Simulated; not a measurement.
Consider MgTe in the zinc blende structure (space group F-43m, No. 216; a = 6.5094 Å). Axes: x, y, z lie along the cube axes.

All numbers come from PBE, PAW, 420 eV (scalar-relativistic without spin-orbit coupling).

For the base:

| Property | Result |
|---|---|
| Band gap | 2.33 eV |
| Gap character | direct at Γ |

It is then changed as follows: biaxial strain −0.50 %, plane normal [001], relaxed out of plane (Cartesian); in-plane vectors clamped, the third vector and the atoms free.

What does the calculation give for the band gap after the change?

The band gap remains 2.33 eV.

Estimate the effect on the out-of-plane strain.

The out-of-plane strain amounts to +0.63 %.

How does this affect the gap character?

The gap character remains direct at Γ.

Spin-orbit coupling, missing from the scalar runs, can matter with Te. No phonon test of stability was made. Labels are those of the standard path for the cell's own space group.
